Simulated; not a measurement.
Base system: FeS2 (space group Pnnm, No. 58; a = 4.431 Å, b = 5.401 Å, c = 3.379 Å; non-magnetic). Axes: x, y, z lie along a, b, c of the conventional cell.

All numbers come from r2SCAN (PAW; 500 eV plane waves; scalar-relativistic without spin-orbit coupling).

Base values:

- Pressure: 0.00 GPa

Now apply this change: tensile biaxial strain of 3.21 % in the plane normal to [001], as in epitaxy on a mismatched substrate; the out-of-plane cell vector and the atoms relax.

Question: Predict the new pressure.

Answer: The pressure (mean of the normal stresses, compression positive) goes from zero to -6.81 GPa.

Question: Estimate the effect on the out-of-plane strain.

Answer: The out-of-plane strain comes out as -1.35 %.

No phonon test of stability was made. Starting moments died away, wholly or in part, for the base; another magnetic solution may exist. All final runs are without spin polarisation.
